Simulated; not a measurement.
Mg-slab (1×1) on GaN-ML (1×1), started at antiparallel, shifted by (2/3,1/3) (facing Mg atop Ga, held by symmetry; GaN-ML a predicted or substrate-bound sheet, here free; layers strained to one cell); the local minimum reached from a spacing of 3.1 Å, and another start can end elsewhere

Computed with PBE+D3(BJ) (plane waves to 420 eV, PAW). Scalar-relativistic, without spin–orbit coupling. Its k-point mesh 15×15×1, Fermi–Dirac width 0.05 eV. A dipole correction is on.

* **gap between facing atomic planes**: 3.50 Å
* **step of the vacuum level across the stack (top less bottom)**: +0.07 eV
* **in-plane strain of Mg-slab against the same thin slab relaxed alone**: +3.8 %
* **interaction energy of the frozen layers**: -19.6 meV/Å²
* **interaction energy without the D3 term at this geometry**: -2.0 meV/Å²
* **work functions of the lower and upper faces**: 3.68 and 3.74 eV
* **electron and hole barriers of GaN-ML, by shifting the isolated sheet's edges rigidly with the potential inside it**: 0.39 and 1.79 eV
* **work function of the free Mg-slab face**: 3.76 eV
* **electron barrier by the Schottky–Mott rule, from the layers frozen as in the stack**: 0.76 eV

```xyz
6
Lattice="3.2070 0.0000 0.0000 -1.6035 2.7774 0.0000 0.0000 0.0000 28.7800" Properties=species:S:1:pos:R:3 pbc="T T T"
Ga     0.0000     1.8516     8.7477
N      1.6035     0.9258     8.7080
Mg     0.0000     1.8516    12.2496
Mg     0.0000     0.0000    14.8076
Mg     0.0000     1.8516    17.3347
Mg     0.0000     0.0000    19.9124
```
